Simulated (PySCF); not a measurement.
Converging the cutoff of the density grid: BP (R3m, 2 atoms in the cell)

```
BP
1.0
    0.00000     2.28135     2.28135
    2.28135     0.00000     2.28135
    2.28135     2.28135     0.00000
B P
1 1
Direct
  0.00633   0.00633   0.00633
  0.25000   0.25000   0.25000
```

Computed with PBE, Gaussian basis gth-dzvp-molopt-sr, GTH pseudopotentials gth-pbe, FFT density fitting with multigrid (PySCF).

Base settings: cell.basis = gth-dzvp-molopt-sr; cell.pseudo = gth-pbe; cell.ke_cutoff = 60 Ha; make_kpts mesh = 2 2 2; mf.xc = PBE; smearing.sigma = 0.00183747 Ha; smearing.method = fermi; cell.precision = 1e-06; solver class = KRKS; density fitting = multigrid_numint.

The mesh stays at the base's, so the ladder's end is converged at best in this setting alone.

Only quantities that move along the ladder and can be compared are tabulated; the gap is left out on so coarse a mesh.

The starting cell has typed, rounded lattice constants, without a prior relaxation at this level. Its lattice was rescaled by up to half a per cent. One atom was moved a little off its site on purpose. Values carry the incompleteness of an atom-centred basis. The mesh is very coarse (it stands for a supercell whose shortest vector is 6 Å): a converged loop gives no converged values here.

Steps (cell.ke_cutoff): 24 Ha; 33 Ha; 42 Ha; 48 Ha; 60 Ha; 72 Ha; 81 Ha; 90 Ha; 105 Ha; 120 Ha; 144 Ha.

Question: What is the coarsest cell.ke_cutoff that holds the free energy within 0.5 meV/atom of the last step, with all finer ones?

Answer: 42 Ha; the step before is off by 0.59 meV/atom.

| cell.ke_cutoff | free energy less the last step's (meV/atom) |
|---|---|
| 24 Ha | 0.85 |
| 33 Ha | -0.59 |
| 42 Ha | -0.46 |
| 48 Ha | -0.21 |
| 60 Ha | -0.08 |
| 72 Ha | -0.02 |
| 81 Ha | 0.00 |
| 90 Ha | 0.00 |
| 105 Ha | 0.00 |
| 120 Ha | 0.00 |
| 144 Ha | 0.00 |

Left out of this page: 6 runs of the series outside the window shown, repeating another row's setting, or not comparable.
